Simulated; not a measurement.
The reference is ZnS in the wurtzite structure (space group P6_3mc, No. 186; a = 3.845 Å, c = 6.306 Å).

The other end (x = 1) is CdS in the wurtzite structure (space group P6_3mc, No. 186): 26.04 Å³/atom, gap 1.11 eV.

Method: PBE, scalar-relativistic without spin-orbit coupling.

Before the change:

| Item | Value |
|---|---|
| Valence-band top at Γ | 0.00, 0.00, -0.07 eV |

One thing is altered: Cd replaces 33.3 % of the Zn, ordered in a cell of 12 atoms (starting symmetry P6_3mc) and fully relaxed.

Tabulated Pauling electronegativity and covalent radius: Zn 1.65, 1.22 Å; Cd 1.69, 1.44 Å.

Starting cell:

```yaml
crystal:
  lattice:
    - [-1.98259, -3.43394, 0.00000]
    - [-1.98259, 3.43394, 0.00000]
    - [0.00000, 0.00000, -19.50767]
  atoms:
    - { symbol: Cd, position: [0.33333, 0.66667, 0.66672] }
    - { symbol: Zn, position: [0.33333, 0.66667, 0.33338] }
    - { symbol: Zn, position: [0.33333, 0.66667, 0.00005] }
    - { symbol: Zn, position: [0.66667, 0.33333, 0.83338] }
    - { symbol: Zn, position: [0.66667, 0.33333, 0.50005] }
    - { symbol: Cd, position: [0.66667, 0.33333, 0.16672] }
    - { symbol: S, position: [0.33333, 0.66667, 0.79155] }
    - { symbol: S, position: [0.33333, 0.66667, 0.45822] }
    - { symbol: S, position: [0.33333, 0.66667, 0.12488] }
    - { symbol: S, position: [0.66667, 0.33333, 0.95822] }
    - { symbol: S, position: [0.66667, 0.33333, 0.62488] }
    - { symbol: S, position: [0.66667, 0.33333, 0.29155] }
```

How does this affect the mean first-shell distances?

The mean first-shell distances comes out as Zn–S 2.387 Å (shortest bond in the end compound 2.357 Å), Cd–S 2.519 Å (shortest bond in the end compound 2.565 Å).

Predict the new valence-band top at Γ.

The valence-band top at Γ (three highest levels, from the VBM) becomes 0.00, 0.00, -0.08 eV (base: 0.00, 0.00, -0.07 eV).

These are small ordered cells, not random alloys; other orderings at the same x differ. Stability against distortions was not tested.
